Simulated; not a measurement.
Functionals compared on the (111)B surface of zinc-blende InP (in the relaxation 3 In–In bonds formed), P-terminated, 2x2 P vacancy (bottom of the slab: 3 H on 4 bottom sites), in the program (plane waves, PAW). The structure was relaxed with PBE; the other rows are single points on it. Cutoff 420 eV (500 eV for r2SCAN). HSE06 used the coarser mesh 2x2x1.

Model: 34-atom slab, 13.0 Å thick at the start with caps and adatoms (thin: gaps and levels are the slab's own), 3x3x1 mesh, Fermi-Dirac 0.025 eV, dipole correction, 8 atoms held, the rest relaxed; held to the start's symmetry, so lower structures may exist; no spin, no spin-orbit, no U. It is one candidate, not shown to be the stable structure of the face. These notes are the PBE run's.

```
functional  gap of the slab on its k-mesh (eV)  highest filled level below the top vacuum level (eV)  rough cost of the single point
----------  ----------------------------------  ----------------------------------------------------  ------------------------------
PBE                                       0.44                                                  5.91                               –
r2SCAN                              (withheld)                                            (withheld)          roughly 6 core-minutes
```

Complete the blanks.


- r2SCAN, gap of the slab on its k-mesh (eV): 0.62
- r2SCAN, highest filled level below the top vacuum level (eV): 6.18

The program is a first-principles code.
